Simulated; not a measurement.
Response to strain in AlN

Start from AlN in the wurtzite structure (space group P6_3mc, No. 186).

```xyz
4
Lattice="3.1303 0.0000 0.0000 -1.5651 2.7109 0.0000 0.0000 0.0000 5.0180" Properties=species:S:1:pos:R:3 pbc="T T T"
Al     1.5651     0.9036     0.0169
Al     0.0000     1.8073     2.5259
N      1.5651     0.9036     3.1203
N      0.0000     1.8073     0.6113
```

Cartesian axes are those of the cell as printed.

Strains are applied to the cell and any free atomic positions relax; under biaxial strain the out-of-plane vector relaxes too.

Levels (PAW): PBE (420 eV, no spin-orbit coupling); PBEsol (420 eV, no SOC).

The base cell above is that of PBE; each level relaxes its own structures.

Notes on the quantities. pressure: mean of the normal stresses, compression positive.

```json
[
 {"case": "biaxial strain −2.49 %, plane normal [001], relaxed out of plane", "pressure, PBE": "8.17 GPa", "pressure, PBEsol": "8.26 GPa"},
 {"case": "biaxial strain −2.28 %, plane normal [001], relaxed out of plane", "pressure, PBE": "7.42 GPa", "pressure, PBEsol": "7.50 GPa"},
 {"case": "biaxial strain +4.19 %, plane normal [001], relaxed out of plane", "pressure, PBE": "-10.37 GPa", "pressure, PBEsol": "___"},
 {"case": "isotropic strain −2.01 %", "pressure, PBE": "13.26 GPa", "pressure, PBEsol": "___"},
 {"case": "strain tensor (xx, yy, zz, yz, xz, xy) = (+2.47, −0.08, −0.04, +0.50, +0.34, +0.81) %", "pressure, PBE": "-4.44 GPa", "pressure, PBEsol": "-4.63 GPa"}
]
```

**Question.** Complete the table.

**Answer.** 
- biaxial strain +4.19 %, plane normal [001], relaxed out of plane, pressure, PBEsol: -10.43 GPa
- isotropic strain −2.01 %, pressure, PBEsol: 13.77 GPa

The two levels differ by at most about 0.51 GPa. They put the cases in the same order.

No phonon test of stability was made.
